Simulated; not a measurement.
End structure of Cl on the 1x1 (0001) surface of hcp Y, one in a 1x1 cell, started at the site 'hollow Y-Y-Y':

```xyz
5
Lattice="3.6577 0.0000 0.0000 -1.8288 3.1676 0.0000 0.0000 0.0000 28.0000" Properties=species:S:1:pos:R:3 pbc="T T T"
Y      1.8288     1.0559     9.7832
Y      0.0000     2.1118    12.5498
Y      1.8288     1.0559    15.4445
Y      0.0000     2.1118    18.3014
Cl     1.8288     3.1676    20.0854
```

Model: 5-atom slab, 8.4 Å thick at the start under the adsorbate (thin: gaps and levels are the slab's own), 10x10x1 mesh, Fermi-Dirac 0.1 eV, dipole correction, 2 atoms held, the rest relaxed; held to the start's symmetry, so lower structures may exist; no spin, no spin-orbit, no U, no dispersion correction. At the end it is bonded to 3 Y. In PBE it is, or lies within 0.03 eV of, the lowest of the starts that converged.

A negative adsorption energy means that the adsorbate is more stable on the surface than in its reference.

Problem. Predict the adsorption energy against ½ Cl2(g) from PBE run with an electronic-structure code.

Solution. -3.74 eV

Problem. Predict the work function of the top face from PBE.

Solution. 4.61 eV

Problem. What is the computed change of the work function (PBE)?

Solution. 1.26 eV
